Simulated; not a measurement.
Take Al$_{2}$Pt (space group Fm-3m, No. 225; a = 5.9462 Å) as the base.

(Cell as relaxed with PBE.)

Levels (PAW): PBE (420 eV, no spin-orbit coupling); PBEsol (420 eV, spin-orbit coupling left out).

Each level relaxes its own structure.

```tsv
base	PBE	PBEsol
volume per atom	17.52 Å³	17.08 Å³
lattice parameter a	5.946 Å	5.896 Å
band gap	zero	zero
```

The change: full substitution Pt → Hg, then cell and atoms are relaxed.

```csv
quantity,PBE,PBEsol
shortest interatomic distance,2.738 Å,(withheld)
band gap,zero,(withheld)
```

Problem. Predict the PBEsol column.

Solution. 
- shortest interatomic distance, PBEsol: 2.700 Å
- band gap, PBEsol: zero

PBE's shortest interatomic distance lies 0.038 Å above PBEsol's (1.4 %); the two agree on the band gap. Neither level is exact; PBEsol is the comparison here, not a measurement.

No phonon test of stability was made. As relaxed here, Al2Hg is a hypothetical phase, not in the database extracts checked. All final runs are without spin polarisation.
